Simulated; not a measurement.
# TlCl: energy against strain

TlCl (CsCl type, Pm-3m, 29.661 Å³/atom at rest) under an equal strain ε in the (001) plane with the normal axis free, as in a coherent film. PBE in a plane-wave DFT program (PAW, default set), 420 eV, 9×9×9 Γ-centred mesh, Fermi-Dirac smearing 0.05 eV; ions are relaxed within the symmetry of each cell.

Here s stands for strain and y for E less E0.

| strain (%) | E less E0 (meV/atom) |
|---|---|
| -3.00 | ? |
| -1.50 | 1.86 |
| -1.00 | 0.82 |
| -0.50 | 0.20 |
| 0.00 | 0.00 |
| 0.50 | 0.21 |
| 1.00 | 0.82 |
| 1.50 | 1.84 |

**Question.** Fit y against s with a parabola, and predict the withheld value at s = -3.00.

**Answer.** Least squares gives y = -0.001 - 0.0036·s + 0.8224·s². Residuals (row less fit): 0.005, -0.005, -0.006, 0.001, 0.007, 0.002, -0.004; standard error 0.006 (degrees of freedom: 4). Twice the quadratic coefficient over the volume, 2 × 0.8224 meV × 10⁴ × 0.1602 / 29.661 Å³, is twice the biaxial elastic modulus of this plane = 89 ± 0.3 GPa. At the withheld row, y = -0.001 - 0.0036 × (-3.0) + 0.8224 × (-3.0)² = 7.411 meV/atom. The calculation gives 7.58 meV/atom, 0.169 meV/atom above the prediction (2.2 % of the range of y in the table). The row lies outside the fitted rows, so this is an extrapolation. From the scatter of the fitted rows alone, a prediction at this place has a standard error of 0.025 meV/atom, so the miss is 6.8 times that.

One order more, fitted to all 13 runs of the series, follows each within 0.01, so the miss is the next term of a smooth law. The primitive cell can neither tilt nor turn polar against its symmetry, as such crystals can under strain. Rows are the converged runs of the series near zero and its far end; series whose fitted rows scatter by over a few per cent of the range, as at a crossing or softening among them, aren't shown in this form. Most that stay on the fit to the last digits aren't either.
